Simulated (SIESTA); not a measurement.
```
FeAs2
1.0
    5.24610     0.00000     0.00000
    0.00000     5.96022     0.00000
    0.00000     0.00000     2.87388
Fe As
2 4
Direct
  0.00479   0.99521   0.00285
  0.48401   0.49974   0.49724
  0.18626   0.36282   0.98356
  0.82684   0.63988   0.00411
  0.67441   0.14630   0.49333
  0.32370   0.85606   0.51892
```

Level of theory: LDA PW92, numerical atomic orbitals DZP, PseudoDojo LDA standard norm-conserving potentials (rewritten from UPF to PSML) (SIESTA 5.4.2).

The set-up and first iterations of a SIESTA log for FeAs₂ (P1, 6 atoms in the cell):

```
reinit: Reading from file input.fdf

reinit: System Name: FeAs2
reinit: System Label: siesta

coor:   Atomic-coordinates input format  =     Cartesian coordinates
coor:                                          (in Angstroms)

siesta: Atomic coordinates (Bohr) and species
siesta:      0.04748  -0.05401   0.01551  1        1
siesta:      4.79828   5.62866   2.70045  1        2
siesta:      1.84649   4.08652  -0.08930  2        3
siesta:      8.19704   7.20704   0.02229  2        4
siesta:      6.68593   1.64779   2.67918  2        5
siesta:      3.20901   9.64194   2.81815  2        6

siesta: System type = bulk

initatomlists: Number of atoms, orbitals, and projectors:      6   110   108

siesta: ******************** Simulation parameters ****************************
redata: Spin configuration                          = none
redata: Time-Reversal Symmetry                      = T
redata: Number of Atomic Species                    =        2
   [... lines left out ...]
diag: Use parallel 2D distribution                  =   F
diag: Parallel block-size                           = 64
diag: Parallel distribution                         =     1 x     1
diag: Used triangular part                          = Lower
diag: Absolute tolerance                            =  0.100E-15
diag: Orthogonalization factor                      =  0.100E-05
diag: Memory factor                                 =  1.0000

superc: Internal auxiliary supercell:     5 x     5 x     7  =     175
superc: Number of atoms, orbitals, and projectors:   1050  19250  18900

                        Begin FIRE opt. move =      0

superc: Internal auxiliary supercell:     5 x     5 x     7  =     175
superc: Number of atoms, orbitals, and projectors:   1050  19250  18900

outcell: Unit cell vectors (Ang):
        5.246100    0.000000    0.000000
        0.000000    5.960220    0.000000
        0.000000    0.000000    2.873880

outcell: Cell vector modules (Ang)   :    5.246100    5.960220    2.873880
outcell: Cell angles (23,13,12) (deg):     90.0000     90.0000     90.0000
outcell: Cell volume (Ang**3)        :     89.8602
new_DM -- step:     1
Initializing Density Matrix...

Attempting to read DM from file... Failed...
DM filled with atomic data:

InitMesh: MESH = 60 x 72 x 36 = 155520
InitMesh: Mesh cutoff (required, used) =   350.000   361.519 Ry

stepf: Fermi-Dirac step function
        iscf     Eharris(eV)        E_KS(eV)     FreeEng(eV)     dDmax    Ef(eV) dHmax(eV)
   scf:    1   -18313.358551   -18343.825526   -18343.825526  1.411775 -4.329897 10.574264
   scf:    2   -18334.795750   -18345.365758   -18345.365758  0.281652 -5.361734  7.840723
   scf:    3   -18348.247389   -18348.206597   -18348.206597  0.125623 -4.980070  2.181929
   scf:    4   -18348.059854   -18348.265898   -18348.265898  0.048992 -5.005912  2.085656
   scf:    5   -18348.554220   -18348.479188   -18348.479188  0.125148 -5.082522  0.338954
```

The run relaxes atoms and cell with FIRE in at most 40 steps, to forces below 0.02 eV/Å and stresses below 0.05 GPa.

Task: How does the run end?

Result: The relaxation ended unconverged at its step limit. The forces had fallen below their tolerance, but a stress component of 0.13 GPa was still above the limit of 0.05 GPa. The log goes on:

```
   [... 4 lines left out ...]
   scf:   10   -18348.486475   -18348.486471   -18348.486471  0.000203 -5.077497  0.006190
   scf:   11   -18348.486477   -18348.486474   -18348.486474  0.000205 -5.077068  0.002188
   scf:   12   -18348.486476   -18348.486475   -18348.486475  0.000121 -5.076847  0.001361
   scf:   13   -18348.486475   -18348.486475   -18348.486475  0.000060 -5.076751  0.000866
SCF Convergence by DM+H criterion
max |DM_out - DM_in|         :     0.0000596839
max |H_out - H_in|      (eV) :     0.0008659426
SCF cycle converged after 13 iterations

Using DM_out to compute the final energy and forces

siesta: E_KS(eV) =           -18348.4865

siesta: E_KS - E_eggbox =    -18348.4865

siesta: Atomic forces (eV/Ang):
     1   -0.542999    0.735844    0.000745
     2    1.889057    0.390262   -0.090746
     3   -0.916555   -1.014516    0.356002
     4   -0.783728    0.061597   -0.035754
     5    0.751607   -0.496775    0.082577
     6   -0.400280    0.325407   -0.310554
   Tot   -0.002897    0.001819    0.002270
   Max    1.889057
   Res    0.681576    sqrt( Sum f_i^2 / 3N )
   Max    1.889057    constrained

Stress tensor Voigt[x,y,z,yz,xz,xy] (kbar):       -5.71       26.49      -16.19        0.63       10.36        0.02
(Free)E + p*V (eV/cell)   -18348.5723
Target enthalpy (eV/cell)   -18348.4865

   [... lines left out ...]
siesta: Pressure (static):         -1.52954151  kBar
siesta: Pressure (total):         -1.52954151  kBar
No target stress found, assuming hydrostatic MD.TargetPressure.
Target stress (kBar)
outcell: Cell volume (Ang**3)        :     89.5569
        iscf     Eharris(eV)        E_KS(eV)     FreeEng(eV)     dDmax    Ef(eV) dHmax(eV)
siesta: Pressure (static):          0.40745680  kBar
siesta: Pressure (total):          0.40745680  kBar
outcell: Cell volume (Ang**3)        :     89.5569
siesta: FreeEng =    -18348.685309
   [... lines left out ...]
   6 15.207   1.462   0.161   1.116   1.036   1.062  -0.028  -0.088  -0.003
              2.004   2.007   2.005   2.005   2.005   0.129   0.076   0.120

              0.070   0.067

mulliken: Qtot =       92.000

Mulliken Atomic Populations:
Atom #   charge [q] valence [e]  Species
     1     0.414291   15.585709  Fe
     2     0.414310   15.585690  Fe
     3    -0.207147   15.207147  As
     4    -0.207182   15.207182  As
     5    -0.207046   15.207046  As
     6    -0.207226   15.207226  As
 Total     0.000000
```

The starting cell comes from a database of computed structures (which also holds hypothetical and non-ambient phases and stackings), without a prior relaxation at this level. Its atoms were displaced at random from the sites of space group no. 58. Values carry the incompleteness of an atom-centred basis.

The run was DFT, LDA PW92, numerical atomic orbitals DZP, PseudoDojo LDA standard norm-conserving potentials (rewritten from UPF to PSML). Main settings of its input:

* **XC.functional**: LDA
* **XC.authors**: PW92
* **potentials**: PseudoDojo LDA standard
* **PAO.BasisSize**: DZP
* **PAO.EnergyShift**: 0.005 Ry
* **MeshCutoff**: 350 Ry
* **kgrid.MonkhorstPack**: 3 3 5
* **OccupationFunction**: FD
* **ElectronicTemperature**: 0.01 eV
* **MaxSCFIterations**: 150
* **SCF.Mixer.Method**: Broyden
* **SCF.Mixer.Weight**: 0.2
